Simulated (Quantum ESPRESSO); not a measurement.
Convergence test for Sb5O7F (P-1, 26 atoms in the cell)

```yaml
crystal:
  lattice:
    - [4.15791, 0.00000, 0.00000]
    - [2.05417, 9.89435, 0.00000]
    - [2.02552, 3.66017, 12.40601]
  atoms:
    - { symbol: Sb, position: [0.46345, 0.73647, 0.33990] }
    - { symbol: Sb, position: [0.53655, 0.26353, 0.66010] }
    - { symbol: Sb, position: [0.89207, 0.66594, 0.55880] }
    - { symbol: Sb, position: [0.10793, 0.33406, 0.44120] }
    - { symbol: Sb, position: [0.22625, 0.66292, 0.88866] }
    - { symbol: Sb, position: [0.77375, 0.33708, 0.11134] }
    - { symbol: Sb, position: [0.40255, 0.06016, 0.12780] }
    - { symbol: Sb, position: [0.59745, 0.93984, 0.87220] }
    - { symbol: Sb, position: [0.76724, 0.09798, 0.35602] }
    - { symbol: Sb, position: [0.23276, 0.90202, 0.64398] }
    - { symbol: O, position: [0.93899, 0.73524, 0.39064] }
    - { symbol: O, position: [0.06101, 0.26476, 0.60936] }
    - { symbol: O, position: [0.39699, 0.71124, 0.50132] }
    - { symbol: O, position: [0.60301, 0.28876, 0.49868] }
    - { symbol: O, position: [0.29156, 0.69698, 0.72090] }
    - { symbol: O, position: [0.70844, 0.30302, 0.27910] }
    - { symbol: O, position: [0.38318, 0.94891, 0.28763] }
    - { symbol: O, position: [0.61682, 0.05109, 0.71237] }
    - { symbol: O, position: [0.69890, 0.73684, 0.87220] }
    - { symbol: O, position: [0.30110, 0.26316, 0.12780] }
    - { symbol: O, position: [0.78460, 0.85355, 0.58560] }
    - { symbol: O, position: [0.21540, 0.14645, 0.41440] }
    - { symbol: O, position: [0.85623, 0.10420, 0.17509] }
    - { symbol: O, position: [0.14377, 0.89580, 0.82491] }
    - { symbol: F, position: [0.87574, 0.25238, 0.97701] }
    - { symbol: F, position: [0.12426, 0.74762, 0.02299] }
```

Method: LDA (PZ), GBRV 1.5 ultrasoft (LDA) pseudopotentials (plane waves; Quantum ESPRESSO 7.5).

The starting cell comes from a database of computed structures (which also holds hypothetical and non-ambient phases and stackings), without a prior relaxation at this level. Spin-orbit coupling is off. In the base run, with a pressure of about -5 GPa the cell is away from its equilibrium volume at this level.

Held fixed: ecutwfc = 40 Ry; ecutrho = 200 Ry; occupations = smearing; smearing = gaussian; degauss = 0.00147 Ry; potentials = {Sb: sb_lda_v1.4.uspp.F.UPF, O: o_lda_v1.2.uspp.F.UPF, F: f_lda_v1.4.uspp.F.UPF}; conv_thr = 1e-10 Ry; mixing_beta = 0.4.

ΔF is the free energy per atom less that of the last row (automatic 4 2 2 0 0 0).

```tsv
K_POINTS	ΔF (meV/atom)	pressure (GPa)	largest force (eV/Å)	gap on the mesh (eV)	k-points	plane waves
automatic 1 1 1 0 0 0	-176.5	-3.47	2.208	3.263	1	14707
automatic 2 1 1 0 0 0	-11.7	-4.92	0.692	3.127	2	14746
automatic 3 1 1 0 0 0	6.8	-4.81	0.751	3.087	2	14734
automatic 3 2 1 0 0 0	5.5	-4.84	0.751	3.036	4	14734
automatic 4 2 2 0 0 0	0.00	-4.80	0.751	3.021	12	14758
```

Energy within 10 meV/atom of the last row: from K_POINTS = automatic 3 1 1 0 0 0 on; the one before it is off by 12 meV/atom.

Pressure within 0.05 GPa of the last row: from K_POINTS = automatic 3 1 1 0 0 0 on; the one before it is off by 0.11 GPa. The value it settles on is -4.80 GPa at this level of theory and with the other settings as held.

Gaps are taken between levels on the mesh.
